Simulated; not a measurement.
## What H interstitial (started 1.77 Å from the nearest host atom) does to GaN

Base system: a 24-atom supercell of GaN in the wurtzite structure (space group P6_3mc, No. 186; a = 3.1826 Å, c = 5.1853 Å) at its relaxed geometry.

Modification: one H atom is added in an open site, starting 1.77 Å from the nearest host atom, atoms relaxed at fixed cell.

Method: plane-wave PAW DFT at the PBEsol level (unnamed code 420 eV), no spin-orbit coupling. Γ-centred 4×4×4 mesh, Fermi–Dirac width 0.01 eV.

| quantity | base | changed | shift |
|---|---|---|---|
| pressure | 0.0 GPa | 1.7 GPa | +1.7 GPa |
| gap of the supercell | 1.88 eV | 0.23 eV | -1.641 eV |
| total moment of the cell | – | 1.0 μB | – |
| largest displacement of a host atom from its site in the perfect cell | – | 0.03 Å | – |
| final site of the added atom | – | 3 Ga at 2.01 Å (trigonal pyramidal) | – |

Cost of the whole job for the changed cell (relaxation, final SCF and bands): very roughly 40 core-minutes.

The magnetic state is the one reached from the starting moments; the real material's order can differ, and small cells can't hold many antiferromagnetic ones. In so small a cell the defect repeats every few ångströms: this is an ordered compound, not a dilute defect. The defect cell had no symmetry (P1) at the start or the end. The result is for this one starting site, and another site may be lower in energy. Where the two band edges lie in opposite spin channels, the gap is a spin-flip gap. The defect cell is spin-polarised and ends with 1.0 μB.
